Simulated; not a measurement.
Structures of equal composition on the (000-1) surface of wurtzite GaN (N plane on top): 2x2 Si adatom at H3; 2x2 Si adatom at T4. The slabs share one bottom face, and each structure is named by its start. These are constructed structures in small cells; real faces may alloy, dewet or reconstruct in larger ones, and not all known structures of the face are among them. Slabs of about 14 Å, Fermi-Dirac smearing of 0.025 eV. Bottom of the slabs: H on 3 of the 4 sites of the 2x2 cell, the fourth left bare; the gaps are those of the whole slab. Relaxed from the named starts with such symmetry as they have, on meshes of like density; energies extrapolated to zero smearing; spin only where a row says so; no spin-orbit coupling, no U. Brackets mark spin-polarised runs, whose order is one that fits the cell; their moments are per 2x2 cell. Where a second, spin-polarised start was run, the lower counts.

Method: r2SCAN, at the PBE geometry (plane waves to 500 eV, PAW).

### Question
Rank these by energy per 1x1 cell (lowest first), as r2SCAN, at the PBE geometry gives it.

### Answer
2x2 Si adatom at H3 (0.000 eV [spin, 1.0 μB a cell], gap 1.11 eV on the mesh), 2x2 Si adatom at T4 (0.251 eV [spin, 1.0 μB a cell], gap 1.04 eV on the mesh)
